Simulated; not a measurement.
Symmetric slabs, relaxed from ideal cuts in 1x1 cells, of elemental solids: surface energy (J/m²) by functional, in the program (plane waves, PAW). All structures are PBE's; the other columns are single points with references at the same level. No spin-orbit coupling, Hubbard U or dispersion.

```
system                                                               PBE   LDA  PBEsol  RPBE  r2SCAN
------------------------------------------------------------------  ----  ----  ------  ----  ------
hcp Sc (11-21), ideal cut with outer spacing 0.79 Å                 1.38  1.56    1.50  1.28    1.48
fcc Cu (310), ideal cut with outer spacing 0.57 Å                   1.61  2.13    1.97  1.38    1.88
bcc Fe, ferromagnetic (111), ideal cut with outer spacing 0.82 Å    2.78  3.43    3.19  2.49       –
hcp Zr (0001), ideal cut with outer spacing 2.59 Å                  1.59  1.77    1.74  1.49    1.76
bcc Fe, ferromagnetic (100), ideal cut with outer spacing 1.42 Å    2.59  3.44    3.07  2.21       –
fcc Rh (110), ideal cut with outer spacing 1.35 Å                   2.42  3.06    2.85  2.14    2.64
bcc Mo (332), ideal cut with outer spacing 0.67 Å                   3.00  3.41    3.32  2.81    3.21
hcp Zn (11-20), ideal cut with outer spacing 1.32 Å                 0.97  1.39    1.27  0.77    1.24
hcp Re (10-10), ideal cut with outer spacing 0.80 Å                 2.90  3.40    3.28  2.70    3.09
bcc W (100), ideal cut with outer spacing 1.59 Å                    4.00  4.36    4.31  3.83    4.38
fcc Au (110), ideal cut with outer spacing 1.47 Å                   0.91  1.42    1.25  0.68    1.10
hcp Co, ferromagnetic (10-11), ideal cut with outer spacing 0.32 Å  2.44  3.08    2.86  2.17       –
```

The rows are a random draw from the class, without slabs that broke up, higher cuts of a face and adsorbates that left their site. Mean shift from PBE over these rows: LDA 0.49 J/m² (from 0.17 to 0.86, 12 rows); PBEsol 0.33 J/m² (from 0.12 to 0.48, 12 rows); RPBE -0.22 J/m² (from -0.38 to -0.10, 12 rows); r2SCAN 0.22 J/m² (from 0.10 to 0.38, 9 rows).

The program is an electronic-structure code.
